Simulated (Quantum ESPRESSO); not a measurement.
## Quick settings and what they miss: TiCo (P1, 2 atoms in the cell)

Self-consistent single point.

```
CELL_PARAMETERS angstrom
      2.98611     0.00000     0.00000
      0.00000     2.98611     0.00000
      0.00000     0.00000     2.98611
ATOMIC_POSITIONS crystal
  Ti 0.99742 0.00242 0.00504
  Co 0.50258 0.49758 0.49496
```
Moments meant for the start (each program seeds them in its own way; μB, in the order of the atoms Ti Co): 1.0 3.0.

Method of the run: revPBE, PSlibrary PAW (PBE) pseudopotentials (plane waves; Quantum ESPRESSO).

Base settings: ecutwfc = 60 Ry; ecutrho = 660 Ry; occupations = smearing; smearing = cold; degauss = 0.0073499 Ry; nspin = 2; input_dft = revpbe; potentials = {Ti: Ti.pbe-spn-kjpaw_psl.1.0.0.UPF, Co: Co.pbe-n-kjpaw_psl.1.0.0.UPF}; K_POINTS = automatic 8 8 8 0 0 0; conv_thr = 1e-10 Ry; mixing_beta = 0.3.

Tight run (finer mesh or higher cutoff; not a proven limit): ecutwfc: 60 Ry → 84 Ry; ecutrho: 660 Ry → 924 Ry; conv_thr: 1e-10 Ry → 7.3e-11 Ry; K_POINTS: automatic 8 8 8 0 0 0 → automatic 11 11 11 0 0 0. It gave Fermi level (on the code's own zero) 14.81 eV; pressure 3.91 GPa; largest force (vector length) 0.192 eV/Å; size of the cell's spin moment 0.89 μB; site moments (μB, in the program's spheres or projections) Ti -0.05, Co 1.03.

Quick runs, as changes from the base:
- A: the base itself
- B: ecutwfc: 60 Ry → 36 Ry; ecutrho: 660 Ry → 396 Ry; smearing: cold → mp; degauss: 0.0073499 Ry → 0.036749 Ry; K_POINTS: automatic 8 8 8 0 0 0 → automatic 3 3 3 0 0 0
- C: ecutwfc: 60 Ry → 36 Ry; ecutrho: 660 Ry → 396 Ry; degauss: 0.0073499 Ry → 0.0099958 Ry; K_POINTS: automatic 8 8 8 0 0 0 → automatic 6 6 6 0 0 0

Energies are extrapolated to zero smearing width, which holds to low order in the width alone (under cold and Methfessel-Paxton smearing the free energy itself is taken).

The count of work is k-points × plane waves × bands × iterations; it is no time. Core times come from one kind of shared machine and are given to one figure; runs under 30 s give none.

The starting cell comes from a database of computed structures (which also holds hypothetical and non-ambient phases and stackings), without a prior relaxation at this level. Its atoms were displaced at random from the sites of space group no. 221. With one magnetic atom in the cell only a parallel order is possible. In the base run, with a pressure of about 4 GPa the cell is away from its equilibrium volume at this level.

```csv
run,energy less tight (meV/atom),pressure less tight (GPa),largest miss in a force vector (eV/Å),size of the net moment less tight (μB/atom),count of work / tight,core time / tight (rough)
A,13.4,0.29,0.004,0.03,0.22,0.2
B,128.2,-10.78,0.033,-0.04,0.0062,0.04
C,171.1,-9.29,0.007,-0.19,0.085,0.1
```

Among the runs at the tight run's level, the energy misses run from 13.4 to 171.1 meV/atom.

Left out of this page: 3 runs of the series outside the window shown, repeating another row's setting, or not comparable.
